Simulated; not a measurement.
Surface energy of the (30-32) surface of hcp Zr in its 1x1 cell, outermost plane spacing 0.88 Å in the ideal cut, worked from total energies, which count from the potentials' own zero.

The numbers are results of PBE (plane waves to 420 eV, PAW), not measurements.

Set-up: 24 atoms, 9.7 Å thick at the start (thin: gaps and levels are the slab's own); mesh 12x3x1; 0.1 eV smearing; dipole correction on; all atoms relaxed; symmetry of the start imposed; no spin, no spin-orbit, no U.

```
quantity                                               value
-------------------------------------------  ---------------
slab, Zr24                                   -100401.1728 eV
bulk cell, Zr2, on the slab's in-plane mesh    -8367.6696 eV
area of one face                                   53.303 Å²
```

Task: What surface energy follows, as the mean over the slab's two faces?

Result: the slab holds N = 12 bulk cells, so E(slab) − N·E(bulk) = 10.863 eV. Divided by 2A = 106.61 Å² this is 101.9 meV/Å², and with 1 eV/Å² = 16.02 J/m², γ = 1.63 J/m².
